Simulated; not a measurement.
Electronic density of states of amorphous Ge$_{36}$S$_{72}$, density 2.87 g/cm³, on a 2×2×2 Γ-centred mesh with a Gaussian width of 0.1 eV; energies count from the Fermi level, whose place inside the gap is arbitrary. Cell and mesh are small, so fine structure isn't converged. Computed with PBE, scalar-relativistic without spin-orbit coupling (plane waves to 420 eV, PAW). Sampling: a 2×2×2 Γ-centred mesh; Fermi-Dirac width 0.05 eV; no spin polarisation. At PBE the levels at the filled edge of the gap are localised (band-tail or defect states).

A CHGNet melt-quench gave the starting glass, which DFT then relaxed. The hot cell started wider than the set density and was brought back towards it in steps. It is the lowest in DFT energy of 8 quenches. It is a model cell: composition and starting density were chosen by hand, and all elements were melted together. No dispersion term was used. Its density started from a set value of 2.87 and ended at 2.87 g/cm³. The quench (nominally 170 K/ps over its main leg) was far faster than any real one, so the model tends to hold more defects than a real film. One small periodic cell is one sample of the glass; other quenches scatter about these values. The volume was held where the preparation left it and the shape relaxed, at a PBE pressure of 1.3 GPa. Stress components on the final sampling reach 1.3 GPa.

| E - EF (eV) | states/(eV atom) |
|---|---|
| -12.00 | 0.17 |
| -11.90 | 0.23 |
| -11.80 | 0.32 |
| -11.70 | 0.26 |
| -11.60 | 0.09 |
| -11.50 | 0.10 |
| -11.40 | 0.05 |
| -11.30 | 0.04 |
| -11.20 | 0.09 |
| -11.10 | 0.05 |
| -11.00 | 0.01 |
| -10.90 | 0.00 |
| -10.80 | 0.00 |
| -10.70 | 0.00 |
| -10.60 | 0.00 |
| -10.50 | 0.00 |
| -10.40 | 0.00 |
| -10.30 | 0.00 |
| -10.20 | 0.00 |
| -10.10 | 0.00 |
| -10.00 | 0.00 |
| -9.90 | 0.00 |
| -9.80 | 0.00 |
| -9.70 | 0.00 |
| -9.60 | 0.02 |
| -9.50 | 0.11 |
| -9.40 | 0.22 |
| -9.30 | 0.25 |
| -9.20 | 0.25 |
| -9.10 | 0.27 |
| -9.00 | 0.28 |
| -8.90 | 0.26 |
| -8.80 | 0.17 |
| -8.70 | 0.15 |
| -8.60 | 0.24 |
| -8.50 | 0.28 |
| -8.40 | 0.29 |
| -8.30 | 0.28 |
| -8.20 | 0.24 |
| -8.10 | 0.21 |
| -8.00 | 0.27 |
| -7.90 | 0.33 |
| -7.80 | 0.32 |
| -7.70 | 0.29 |
| -7.60 | 0.25 |
| -7.50 | 0.25 |
| -7.40 | 0.22 |
| -7.30 | 0.21 |
| -7.20 | 0.21 |
| -7.10 | 0.18 |
| -7.00 | 0.18 |
| -6.90 | 0.19 |
| -6.80 | 0.12 |
| -6.70 | 0.10 |
| -6.60 | 0.04 |
| -6.50 | 0.01 |
| -6.40 | 0.07 |
| -6.30 | 0.08 |
| -6.20 | 0.03 |
| -6.10 | 0.09 |
| -6.00 | 0.25 |
| -5.90 | 0.41 |
| -5.80 | 0.46 |
| -5.70 | 0.49 |
| -5.60 | 0.47 |
| -5.50 | 0.49 |
| -5.40 | 0.53 |
| -5.30 | 0.56 |
| -5.20 | 0.58 |
| -5.10 | 0.59 |
| -5.00 | 0.58 |
| -4.90 | 0.61 |
| -4.80 | 0.60 |
| -4.70 | 0.57 |
| -4.60 | 0.59 |
| -4.50 | 0.61 |
| -4.40 | 0.59 |
| -4.30 | 0.56 |
| -4.20 | 0.56 |
| -4.10 | 0.58 |
| -4.00 | 0.59 |
| -3.90 | 0.58 |
| -3.80 | 0.55 |
| -3.70 | 0.61 |
| -3.60 | 0.67 |
| -3.50 | 0.69 |
| -3.40 | 0.65 |
| -3.30 | 0.64 |
| -3.20 | 0.64 |
| -3.10 | 0.63 |
| -3.00 | 0.63 |
| -2.90 | 0.65 |
| -2.80 | 0.67 |
| -2.70 | 0.71 |
| -2.60 | 0.75 |
| -2.50 | 0.76 |
| -2.40 | 0.78 |
| -2.30 | 0.77 |
| -2.20 | 0.76 |
| -2.10 | 0.80 |
| -2.00 | 0.84 |
| -1.90 | 0.84 |
| -1.80 | 0.84 |
| -1.70 | 0.80 |
| -1.60 | 0.78 |
| -1.50 | 0.71 |
| -1.40 | 0.70 |
| -1.30 | 0.71 |
| -1.20 | 0.62 |
| -1.10 | 0.47 |
| -1.00 | 0.36 |
| -0.90 | 0.30 |
| -0.80 | 0.24 |
| -0.70 | 0.23 |
| -0.60 | 0.23 |
| -0.50 | 0.12 |
| -0.40 | 0.02 |
| -0.30 | 0.00 |
| -0.20 | 0.00 |
| -0.10 | 0.00 |
| 0.00 | 0.00 |
| 0.10 | 0.00 |
| 0.20 | 0.00 |
| 0.30 | 0.00 |
| 0.40 | 0.02 |
| 0.50 | 0.09 |
| 0.60 | 0.07 |
| 0.70 | 0.06 |
| 0.80 | 0.19 |
| 0.90 | 0.32 |
| 1.00 | 0.38 |
| 1.10 | 0.45 |
| 1.20 | 0.50 |
| 1.30 | 0.51 |
| 1.40 | 0.54 |
| 1.50 | 0.54 |
| 1.60 | 0.54 |
| 1.70 | 0.54 |
| 1.80 | 0.48 |
| 1.90 | 0.50 |
| 2.00 | 0.47 |
| 2.10 | 0.37 |
| 2.20 | 0.33 |
| 2.30 | 0.31 |
| 2.40 | 0.35 |
| 2.50 | 0.41 |
| 2.60 | 0.46 |
| 2.70 | 0.48 |
| 2.80 | 0.51 |
| 2.90 | 0.57 |
| 3.00 | 0.54 |
| 3.10 | 0.52 |
| 3.20 | 0.55 |

The level gap on this mesh is 1.02 eV; the broadening fills part of it in the curve.
